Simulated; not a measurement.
## Point defect Mn on the Mo site (Mn_Mo) in bcc Mo

Method: PBE, PAW (plane waves to 420 eV). Details: 54-site cell; 4×4×4 shifted k-points; start: the Mo site; no Hubbard U; finite-size errors of tenths of an eV; the relaxation kept the symmetry of the starting site.

Neighbours after relaxation, in Å: of the Mn atom: Mo 2.73, Mo 2.73, Mo 2.73, Mo 2.73, Mo 2.73, Mo 2.73, Mo 2.73, Mo 2.73 (the shell may go on).

Formation energies E_f are those of the neutral cell. Chemical conditions: host crystal and elements as references (Δμ(Mo) = 0.00 eV, Δμ(Mn) = 0.00 eV; Mn taken from its element, since no compound that bounds it was computed at this level; only phases computed here count, gases as isolated molecules at 0 K). Reference phases: Mn: fcc-type Mn, layered antiferromagnet (a simple stand-in for the stable α-Mn, against which E_f would be somewhat higher), Mo: bcc Mo.

```tsv
charge	moment (μB)	point group	largest move off a lattice site (Å)	E_f, host crystal and elements as references (eV)
0	2.0	Oh	0.03	0.45
```

Point groups are those of the whole cell at tolerances of 0.03 and 0.1 Å ("near" where only the looser one holds); none is given for unsettled states.

Starting moments that weren't kept: charge 0 began with 4 μB and ended with 2.0.

All states together cost about 28 core-minutes (a rough figure).
